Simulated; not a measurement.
Candidates (primitive cells; geometry: cell and atoms relaxed with PBE):
A. monolayer PtS₂, a = 3.5753 Å, b = 3.5753 Å, c = 18.7926 Å, α = 90.00°, β = 90.00°, γ = 120.00°
B. monolayer ZrSe2, a = b = 3.7988 Å, c = 19.0999 Å, α = β = 90.00°, γ = 120.00°
C. monolayer PtSe2, a = 3.7480 Å, b = 3.7480 Å, c = 18.9820 Å, α = 90.00°, β = 90.00°, γ = 120.00°

### Question
Rank these by band gap (highest first), as PBE, rigid bands gives it.

### Answer
A (1.76 eV), C (1.38 eV), B (0.50 eV)

Spin-orbit coupling is left out.

Model free-standing layer, not matched to a measured one here: monolayer PtS2, monolayer PtSe2, monolayer ZrSe2.
